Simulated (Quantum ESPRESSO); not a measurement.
## Quantum ESPRESSO run on CsBr (Pm-3m, 2 atoms in the cell): self-consistent single point

Method: PBE, PseudoDojo standard norm-conserving (PBE) pseudopotentials (plane waves; Quantum ESPRESSO 7.5).

This input was run:

```fortran
&control
   calculation = 'scf'
   prefix = 'run'
   outdir = './work'
   pseudo_dir = './'
   tprnfor = .true.
   tstress = .true.
/
&system
   ibrav = 1
   A = 4.3381640000
   nat = 2
   ntyp = 2
   ecutwfc = 50
   occupations = 'fixed'
   nbnd = 14
/
&electrons
   conv_thr = 1e-8
   mixing_beta = 0.4
/
ATOMIC_SPECIES
Cs   132.9055  Cs.upf
Br    79.9040  Br.upf
ATOMIC_POSITIONS crystal
Cs    0.0000000000    0.0000000000    0.0000000000
Br    0.5000000000    0.5000000000    0.5000000000
K_POINTS automatic
6 6 6  0 0 0
```

Output (repeated stretches shortened):

```
     G-vector sticks info
     --------------------
     sticks:   dense  smooth     PW     G-vecs:    dense   smooth      PW
     Sum        1085    1085    325                26193    26193    4337

     bravais-lattice index     =            1
     lattice parameter (alat)  =       8.1979  a.u.
     unit-cell volume          =     550.9529 (a.u.)^3
     number of atoms/cell      =            2
     number of atomic types    =            2
     number of electrons       =        16.00
     number of Kohn-Sham states=           14
     kinetic-energy cutoff     =      50.0000  Ry
     charge density cutoff     =     200.0000  Ry
     scf convergence threshold =      1.0E-08
     mixing beta               =       0.4000
     number of iterations used =            8  plain     mixing
     Exchange-correlation= PBE
                           (   1   4   3   4   0   0   0)

     crystal axes: (cart. coord. in units of alat)
               a(1) = (   1.000000   0.000000   0.000000 )
               a(2) = (   0.000000   1.000000   0.000000 )
               a(3) = (   0.000000   0.000000   1.000000 )

     reciprocal axes: (cart. coord. in units 2 pi/alat)
               b(1) = (  1.000000  0.000000  0.000000 )
               b(2) = (  0.000000  1.000000  0.000000 )
               b(3) = (  0.000000  0.000000  1.000000 )

     ./Cs.upf
     Pseudo is Norm-conserving + core correction, Zval =  9.0
     Using radial grid of 2414 points,  8 beta functions with:

     ./Br.upf
     Pseudo is Norm-conserving + core correction, Zval =  7.0
     Using radial grid of 1098 points,  6 beta functions with:

     atomic species   valence    mass     pseudopotential
     Cs                9.00   132.90550     Cs( 1.00)
     Br                7.00    79.90400     Br( 1.00)

     48 Sym. Ops., with inversion, found

   Cartesian axes

     site n.     atom                  positions (alat units)
         1        Cs     tau(   1) = (   0.0000000   0.0000000   0.0000000  )
         2        Br     tau(   2) = (   0.5000000   0.5000000   0.5000000  )

     number of k points=    20
                       cart. coord. in units 2pi/alat
        k(    1) = (   0.0000000   0.0000000   0.0000000), wk =   0.0092593
        k(    2) = (   0.0000000   0.0000000   0.1666667), wk =   0.0555556
        k(    3) = (   0.0000000   0.0000000   0.3333333), wk =   0.0555556
   [... 17 lines left out ...]

     Dense  grid:    26193 G-vectors     FFT dimensions: (  40,  40,  40)

     Initial potential from superposition of free atoms

     starting charge      15.9618, renormalised to      16.0000

     Self-consistent Calculation

     iteration #  1     ecut=    50.00 Ry     beta= 0.40
     Davidson diagonalization with overlap
     ethr =  1.00E-02,  avg # of iterations =  6.0

     Threshold (ethr) on eigenvalues was too large:
     Diagonalizing with lowered threshold

     Davidson diagonalization with overlap
     ethr =  3.39E-04,  avg # of iterations =  4.0

     total energy              =     -78.47190759 Ry
     estimated scf accuracy    <       0.05325585 Ry

     iteration #  2     ecut=    50.00 Ry     beta= 0.40
     Davidson diagonalization with overlap
     ethr =  3.33E-04,  avg # of iterations =  2.0

     total energy              =     -78.47872923 Ry
     estimated scf accuracy    <       0.00412198 Ry

     iteration #  3     ecut=    50.00 Ry     beta= 0.40
     Davidson diagonalization with overlap
     ethr =  2.58E-05,  avg # of iterations =  5.2

     total energy              =     -78.47936608 Ry
     estimated scf accuracy    <       0.00087437 Ry

   [... 3 blocks of this kind left out ...]

     iteration #  7     ecut=    50.00 Ry     beta= 0.40
     Davidson diagonalization with overlap
     ethr =  1.48E-09,  avg # of iterations =  4.2

     total energy              =     -78.47949011 Ry
     estimated scf accuracy    <       0.00000001 Ry

     iteration #  8     ecut=    50.00 Ry     beta= 0.40
     Davidson diagonalization with overlap
     ethr =  6.43E-11,  avg # of iterations =  4.3

     End of self-consistent calculation

          k = 0.0000 0.0000 0.0000 (  3287 PWs)   bands (ev):

   -16.9897  -9.4922  -3.5947  -3.5947  -3.5947   2.8242   2.8242   2.8242
     7.2199   7.7949   7.7949  11.8602  11.8602  11.8603

          k = 0.0000 0.0000 0.1667 (  3279 PWs)   bands (ev):

   -16.9784  -9.4940  -3.6922  -3.5720  -3.5720   2.4414   2.7811   2.7811
     7.8472   7.9645   8.3632  11.6996  11.6996  11.9928

   [... 18 blocks of this kind left out ...]

     highest occupied, lowest unoccupied level (ev):     2.8340    7.2199

!    total energy              =     -78.47949012 Ry
     estimated scf accuracy    <          1.2E-09 Ry

     The total energy is the sum of the following terms:
     one-electron contribution =      -6.08935750 Ry
     hartree contribution      =       9.15507570 Ry
     xc contribution           =     -24.22684552 Ry
     ewald contribution        =     -57.31836279 Ry

     convergence has been achieved in   8 iterations

     Forces acting on atoms (cartesian axes, Ry/au):

     atom    1 type  1   force =     0.00000000    0.00000000    0.00000000
     atom    2 type  2   force =     0.00000000    0.00000000    0.00000000

     Total force =     0.000000     Total SCF correction =     0.000000

          total   stress  (Ry/bohr**3)                   (kbar)     P=        4.50
   0.00003060   0.00000000   0.00000000            4.50        0.00        0.00
   0.00000000   0.00003060   0.00000000            0.00        4.50        0.00
   0.00000000   0.00000000   0.00003060            0.00        0.00        4.50

   JOB DONE.
```

The run converged in 8 iterations.

The starting cell comes from a database of computed structures (which also holds hypothetical and non-ambient phases and stackings), without a prior relaxation at this level. Its lattice was rescaled by a random factor within 2.5 % of one.
